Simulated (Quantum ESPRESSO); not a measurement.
Sensitivity of a calculation on Hf2SiH (P1, 8 atoms in the cell) to its settings

```yaml
crystal:
  lattice:
    - [-3.24859, 3.24859, 2.70051]
    - [3.24859, -3.24859, 2.70051]
    - [3.24859, 3.24859, -2.70051]
  atoms:
    - { symbol: Hf, position: [0.16482, 0.66705, 0.83089] }
    - { symbol: Hf, position: [0.84065, 0.34570, 0.15854] }
    - { symbol: Hf, position: [0.66583, 0.83667, 0.49779] }
    - { symbol: Hf, position: [0.33769, 0.17049, 0.51313] }
    - { symbol: Si, position: [0.25084, 0.25064, 0.01067] }
    - { symbol: Si, position: [0.74663, 0.74234, 0.99575] }
    - { symbol: H, position: [0.75472, 0.24641, 0.50804] }
    - { symbol: H, position: [0.23882, 0.74069, 0.48519] }
```

Base run A: LDA (PW92), PseudoDojo standard norm-conserving (LDA) pseudopotentials run with Quantum ESPRESSO, self-consistent single point.

Its settings: ecutwfc = 75 Ry; occupations = smearing; smearing = gauss; degauss = 0.0147 Ry; potentials = {Hf: Hf.upf, Si: Si.upf, H: H.upf}; K_POINTS = automatic 4 4 4 0 0 0; conv_thr = 1e-11 Ry.

The starting cell comes from a database of computed structures (which also holds hypothetical and non-ambient phases and stackings), without a prior relaxation at this level. Its atoms were displaced at random from the sites of space group no. 140. In the base run, with a pressure of about -7 GPa the cell is away from its equilibrium volume at this level. In the base run, forces exceed 1 eV/Å.

ΔF is the free energy per atom less that of run A. 

Runs H sample the zone with one or two k-points, far too few for so small a cell.

Runs:
- B: ecutwfc: 75 Ry → 38 Ry
- C: degauss: 0.0147 Ry → 0.058799 Ry
- D: nbnd: default → 31
- E: K_POINTS: automatic 4 4 4 0 0 0 → automatic 5 5 4 1 1 1
- F: lattice scaled by 0.97; ecutwfc: 75 Ry → 45 Ry
- G: force_symmorphic: default → true
- H: K_POINTS: automatic 4 4 4 0 0 0 → gamma

```json
[
 {"run": "A", "ΔF (meV/atom)": "0.00", "pressure (GPa)": "-6.52", "largest force (eV/Å)": "1.347", "k-points": "36"},
 {"run": "B", "ΔF (meV/atom)": "111.1", "pressure (GPa)": "-13.48", "largest force (eV/Å)": "1.348", "k-points": "36"},
 {"run": "C", "ΔF (meV/atom)": "-63.4", "pressure (GPa)": "-5.98", "largest force (eV/Å)": "1.305", "k-points": "36"},
 {"run": "D", "ΔF (meV/atom)": "0.03", "pressure (GPa)": "-6.52", "largest force (eV/Å)": "1.343", "k-points": "36"},
 {"run": "E", "ΔF (meV/atom)": "-0.45", "pressure (GPa)": "-6.44", "largest force (eV/Å)": "1.385", "k-points": "180"},
 {"run": "F", "ΔF (meV/atom)": "25.6", "pressure (GPa)": "7.16", "largest force (eV/Å)": "1.689", "k-points": "36"},
 {"run": "G", "ΔF (meV/atom)": "0.00", "pressure (GPa)": "-6.52", "largest force (eV/Å)": "1.347", "k-points": "36"},
 {"run": "H", "ΔF (meV/atom)": "546.9", "pressure (GPa)": "-0.09", "largest force (eV/Å)": "2.585", "k-points": "1"}
]
```

Run C against A: The free energy drops by 63.4 meV/atom, the pressure goes from -6.52 to -5.98 GPa and the largest force goes from 1.347 to 1.305 eV/Å.

Run H against A: The free energy goes up by 547 meV/atom, the pressure goes from -6.52 to -0.09 GPa and the largest force goes from 1.347 to 2.585 eV/Å.
